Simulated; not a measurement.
Base system: KI in the rock salt structure (space group Fm-3m, No. 225; a = 7.1813 Å). Axes: x, y, z lie along the cube axes.

Computed with PBE, no spin-orbit coupling.

Before the change:

Band gap: 3.86 eV

Modification: a free-standing slab of 1 layer (2 atoms, 2 a layer) is cut normal to the z axis, with 15 Å of vacuum and the in-plane cell held at bulk; forces were under the threshold from the start, so the atoms kept their bulk positions.

Task: Predict the new band gap and gap character.

Result: The band gap falls by 0.03 eV (3.86 eV → 3.83 eV); the gap character amounts to indirect, M → Γ.

With I present, leaving out spin-orbit coupling can change the band edges. Whether these cells are dynamically stable was not tested. k-point labels follow each cell's own Brillouin zone.
